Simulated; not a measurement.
Input:

```
CELL_PARAMETERS angstrom
      3.83251     0.00000     0.00000
     -1.91625     3.31905     0.00000
      0.00000     0.00000     6.12274
ATOMIC_POSITIONS crystal
  Sn 0.00000 0.00000 0.00000
  Se 0.33333 0.66667 0.25659
  Se 0.66667 0.33333 0.74341
```

No spin polarisation.

Calculations: plane-wave PAW DFT at the r2SCAN+rVV10 level (unnamed code 500 eV), spin-orbit coupling left out. Settings: 10×10×6 k-points, 0.05 eV Fermi–Dirac smearing.

Question: Predict the gap character and smallest direct gap.

Answer: The gap character comes out as indirect, K–Γ (79 % along) → k = (0, 0.400, 1/3) in the run's primitive reciprocal basis (the lowest point found on the 10×10×6 mesh; the true minimum may lie between mesh points), and the smallest direct gap is 1.36 eV.

Load acts through the strain it causes; cell and atoms are relaxed under it. Stability under load was not tested beyond the relaxation. The cell was made from SnSe2 in the CdI2 type structure (space group P-3m1, No. 164; layered, stacked along the Cartesian z axis) by this change: uniaxial stress, 0.5 GPa compression along z.
